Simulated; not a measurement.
# MoSi2: response to strain

Consider MoSi$_{2}$ (space group I4/mmm, No. 139; a = 3.1901 Å, c = 7.8220 Å; relaxed with 0.1 eV smearing). Axes: x, y, z lie along a, b, c of the conventional cell.

Strains are applied to the cell and any free atomic positions relax; under biaxial strain the out-of-plane vector relaxes too.

Computed with DFT with PBEsol, PAW potentials and a 420 eV plane-wave cutoff, spin-orbit coupling left out.

Candidates:
(a) biaxial strain +0.50 %, plane normal [001], relaxed out of plane
(b) biaxial strain +2.00 %, plane normal [001], relaxed out of plane
(c) biaxial strain −2.50 %, plane normal [001], relaxed out of plane
(d) biaxial strain +1.00 %, plane normal [001], relaxed out of plane

Notes on the quantities. energy relative to the base: free energy F.

Question: Order them by energy relative to the base, lowest first.

Answer: (a) biaxial strain +0.50 %, plane normal [001], relaxed out of plane (+1.0 meV/atom), (d) biaxial strain +1.00 %, plane normal [001], relaxed out of plane (+4.0 meV/atom), (b) biaxial strain +2.00 %, plane normal [001], relaxed out of plane (+16 meV/atom), (c) biaxial strain −2.50 %, plane normal [001], relaxed out of plane (+27 meV/atom)

Whether these cells are dynamically stable was not tested. All final runs are without spin polarisation.
